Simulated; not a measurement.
Pressure series in Cs2AgBiBr6

Consider Cs₂AgBiBr₆ (space group Fm-3m, No. 225; a = 11.4770 Å).

Cell and atoms are relaxed at each pressure.

Calculations: PBE, PAW, 420 eV (no spin-orbit coupling).

Computed cases, in order: pressure −2 GPa; pressure −1 GPa; 0 GPa (base); pressure 1.8 GPa; pressure 4.2 GPa; pressure 9 GPa; pressure 18 GPa; pressure 30 GPa; pressure 45 GPa; pressure 60 GPa.

### Question
Between which two neighbouring cases does the band gap open or close?

### Answer
Between pressure 30 GPa (0.33 eV) and pressure 45 GPa (zero). The whole series: pressure −2 GPa: 1.58 eV; pressure −1 GPa: 1.42 eV; 0 GPa (base): 1.32 eV; pressure 1.8 GPa: 1.20 eV; pressure 4.2 GPa: 1.09 eV; pressure 9 GPa: 0.91 eV; pressure 18 GPa: 0.64 eV; pressure 30 GPa: 0.33 eV; pressure 45 GPa: zero; pressure 60 GPa: zero.

The mesh was chosen for an insulator and is coarse for the gapless case. With Bi present, leaving out spin-orbit coupling can change the band edges. Load acts through the strain it causes; cell and atoms are relaxed under it. No phonon test of stability was made. Competing high-pressure phases were not computed. No Hubbard U is applied, and correlation can decide whether such a compound is a metal. All final runs are without spin polarisation. The zero or small gap of Cs2AgBiBr6 under pressure 45 GPa and Cs2AgBiBr6 under pressure 60 GPa can change with the level of theory.
